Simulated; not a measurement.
Smallest direct gap on the k points sampled of CdS (Fm-3m, No. 225, 2 atoms in the cell; start mp-370; high-pressure phase) at several levels of theory

No measured value is used here.

| level (code) | value (eV) | cell (Å³/atom) |
|---|---|---|
| PBEsol | 1.84 | 19.65 |
| r²SCAN+SOC | 2.58 | 19.65 |
| r²SCAN+rVV10 | 2.46 | 20.00 |
| HSE06 | 3.01 | 19.65 |
| HSE06+SOC | 2.96 | 19.65 |

At these levels the smallest gap is indirect and lower: PBEsol 0.13, r²SCAN+SOC 0.74, r²SCAN+rVV10 0.73, HSE06 1.25, HSE06+SOC 1.23 eV. Computed values are for a static lattice. Levels without +SOC have no spin–orbit coupling; where heavier elements are present it shifts gaps, mostly down, and can invert bands.  Values are at the PBEsol cell; PBEsol at the level's own relaxed cell; r²SCAN+rVV10 at the level's own relaxed cell. Cutoffs and k meshes differ between the levels. The program's density-functional and Hartree–Fock values are scalar-relativistic unless marked +SOC, with PAW data made under PBE.

A start named mp-… is a Materials Project structure, which need not be a measured phase.

The program is a quantum-chemistry and plane-wave code.
